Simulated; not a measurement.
Input for TaS2-1T alone, frozen as in the stack:

Input:
```yaml
crystal:
  lattice:
    - [6.690661356, 0.0, 0.0]
    - [-3.345330678, 5.794282702, 0.0]
    - [0.0, 0.0, 29.901]
  atoms:
    - { symbol: S, position: [0.333835764, 0.168118969, 0.309043011] }
    - { symbol: S, position: [0.333333333, 0.666666667, 0.311956355] }
    - { symbol: S, position: [0.831881031, 0.165716795, 0.309043011] }
    - { symbol: S, position: [0.834283205, 0.666164236, 0.309043011] }
    - { symbol: Ta, position: [0.0, 0.0, 0.360410984] }
    - { symbol: Ta, position: [-0.010330867, 0.493859537, 0.361521406] }
    - { symbol: Ta, position: [0.504190404, 0.010330867, 0.361521406] }
    - { symbol: Ta, position: [0.506140463, 0.495809596, 0.361521406] }
    - { symbol: S, position: [0.168938737, 0.331401718, 0.412871431] }
    - { symbol: S, position: [0.16246298, 0.831061263, 0.412871431] }
    - { symbol: S, position: [0.666666667, 0.333333333, 0.416916053] }
    - { symbol: S, position: [0.668598282, 0.83753702, 0.412871431] }
  symmetry: { detect: true }
basis:
  ecutwfc: 420
  ecutrho_ratio: 4
  xc_grid: 2
kpoints:
  mp_grid: { grid: [6, 6, 1] }
hamiltonian:
  xc: pbe
  dispersion: d3bj
  pseudopotentials: { kind: paw }
scf:
  n_extra_bands: 20
  occupations: { method: fermi_dirac, width: 0.05 }
output:
  forces: true
  eigenvalues: true
efield:
  axis: 3
  dipole_correction: true
```

Level of theory: PBE+D3(BJ) (plane waves to 420 eV, PAW). Scalar-relativistic, without spin–orbit coupling; the runs are not spin-polarised. Its k-point mesh 6×6×1, Fermi–Dirac width 0.05 eV. A dipole correction is on.

Question: Write the closing report of this run, without the band table and long remarks, to eight decimals at most.

Answer: 
```
SCF converged after 7 iterations
Free energy (F): -46961.271756 eV
Harris-Foulkes:  -46961.271756 eV  (|F-HF|=1.89e-7)
Internal energy: -46961.216858 eV  (E = F + TS)
E sigma→0 (E₀):  -46961.244307 eV
Entropy (-TS):   -0.054898 eV (-4.575 meV/atom)
Fermi energy:    -1.979786 eV
Dipole field:    D = -0.002017 V/Å  (p = -0.012923 e·Å, saw-weighted, corrected)
Work function:   Φ+ = 5.1082 eV   Φ− = 5.0479 eV
Levels:          The Fermi level and band energies are counted from a zero that moves with the ramp; work functions are not
--- Per-component energies (eV) ---
  E_band       = -1996.914028
  E_kinetic    = 2316.396474
  E_local      = -90066.316059  (includes V_loc(G=0)·N_el)
  E_nonlocal   = 283.941095
  E_hartree    = 43738.204311
  E_xc         = -1651.142895
  E_vxc        = -1516.060927  (∫ρ·V_xc dr)
  E_paw        = -38388.358337  (= ΣΔE_a)
  E_vpaw       = -491.271110  (= ΣTr[D̂ρ^β])
  E_aug_tail   = 0.000604  (compensation charges beyond the density's cutoff)
  E_efield     = 0.000013  (sawtooth field / dipole correction)
  E_vefield    = -0.008756  (∫n·V_field dr)
  E_ewald      = 36809.466095
  E_disp       = -3.408159  (pairwise vdW)
  E_smearing   = -0.054898  (= −TS)
  E_closure    = 0.000000  (closes the sum)
  Σ components = -46961.271756   (vs F -46961.271756, Δ=0.00e0)
--- Forces (eV/Å), atoms counted from 1 ---
  atom   1  S      0.01682602    -0.01280574     0.08337150
  atom   2  S     0.00000000    0.00000000    -0.09832952
  atom   3  S      0.00267708     0.02097463     0.08337150
  atom   4  S     -0.01950310    -0.00816890     0.08337150
  atom   5  Ta    0.00000000     0.00000000     0.41061197
  atom   6  Ta     0.41432391     0.24137013     0.41064423
  atom   7  Ta     0.00187070    -0.47950010     0.41064423
  atom   8  Ta    -0.41619462     0.23812997     0.41064423
  atom   9  S     -0.14786824     0.08562294    -0.31303035
  atom  10  S      0.14808576     0.08524618    -0.31303035
  atom  11  S      0.00000000    0.00000000    -0.85522670
  atom  12  S     -0.00021752    -0.17086912    -0.31303035
  max |Σ_I F_I| component: 1.19e-5 eV/Å
```

Cost: around 50 core-seconds (rough).
